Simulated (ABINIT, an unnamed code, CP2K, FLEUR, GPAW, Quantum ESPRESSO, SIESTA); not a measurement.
# Code comparison for TiB2 (P1, 3 atoms in the cell)

Self-consistent single point, at a second geometry (lattice scaled by 0.98). First geometry:

```yaml
crystal:
  lattice:
    - [3.02593, 0.00000, 0.00000]
    - [-1.51296, 2.62053, 0.00000]
    - [0.00000, 0.00000, 3.22877]
  atoms:
    - { symbol: Ti, position: [0.00766, 0.00190, 0.00025] }
    - { symbol: B, position: [0.32625, 0.66338, 0.50323] }
    - { symbol: B, position: [0.66609, 0.33472, 0.49652] }
```

Shared settings, as the unnamed code writes them: kpoints.mp_grid.grid = 8 8 7; scf.occupations.method = fermi_dirac; scf.occupations.width = 0.05 eV. Potentials and cutoffs stand in the table.

```
code                                                                                                                                model  ΔF from the first geometry (meV/atom)  pressure (GPa)  largest force (eV/Å)         cutoff
----------------  -----------------------------------------------------------------------------------------------------------------------  -------------------------------------  --------------  --------------------  -------------
SIESTA            GGA PBE, numerical atomic orbitals DZP, PseudoDojo PBE standard norm-conserving potentials (rewritten from UPF to PSML)                                   27.3           17.79                 0.607    grid 350 Ry
Quantum ESPRESSO                                                                           PBE, GBRV 1.5 ultrasoft (PBE) pseudopotentials                                   28.4           18.12                 0.585          50 Ry
unnamed                                                                                                            PBE, default PAW files                                   29.0           18.21                 0.587         420 eV
CP2K                                                              PBE, GPW, DZVP-MOLOPT-SR-GTH basis, GTH-PBE potentials (GTH_POTENTIALS)                                   27.9           18.07                 0.585    grid 600 Ry
FLEUR                                                                        PBE, all-electron FLAPW (FLEUR), scalar-relativistic valence                                   30.2               –                     –  Kmax 4 1/bohr
ABINIT                                                                                                        PBE, PAW (JTH v2.0 PBE PAW)                                   30.5           18.91                 0.590         816 eV
GPAW                                                                                         PBE, GPAW PAW datasets PBE (gpaw-data 1.0.1)                                   32.0               –                 0.589         950 eV
```

Size of the force on each atom (eV/Å): Sizes of forces hide their directions.

```json
[
 {"code": "SIESTA", "Ti1": "0.497", "B2": "0.607", "B3": "0.240"},
 {"code": "Quantum ESPRESSO", "Ti1": "0.514", "B2": "0.585", "B3": "0.228"},
 {"code": "unnamed code", "Ti1": "0.514", "B2": "0.587", "B3": "0.229"},
 {"code": "CP2K", "Ti1": "0.515", "B2": "0.585", "B3": "0.225"},
 {"code": "ABINIT", "Ti1": "0.516", "B2": "0.590", "B3": "0.230"},
 {"code": "GPAW", "Ti1": "0.516", "B2": "0.589", "B3": "0.230"}
]
```

A dash marks a value that a program does not give, or that is left out as unsure.

On the unnamed code's run: spin polarisation is off.

The spread over the programs that give each value: ΔF from the first geometry within 4.7 meV/atom; pressure within 1.12 GPa; largest force within 0.022 eV/Å.

SIESTA and CP2K use small atom-centred bases, whose incompleteness enters pressures, forces and empty levels differently from a plane-wave cutoff. FLEUR treats all electrons, but the usual bases taken here (sphere radii, linearisation, local orbitals, empty states) were not tested for convergence, so the values are no reference for the others. The unnamed code's pressure is given at a fixed set of plane waves, as the other plane-wave codes print theirs; with its correction for the finite basis it is 18.45 GPa (the shift of 0.24 GPa shows how far the cutoff is from converged). The pressure of GPAW is left out: its cutoff lies under the one at which its stress was checked.

The starting cell comes from a database of computed structures (which also holds hypothetical and non-ambient phases and stackings), without a prior relaxation at this level. Its atoms were displaced at random from the sites of space group no. 191. For this run, on top of that: lattice scaled by 0.98.

Keys are those of the unnamed code.
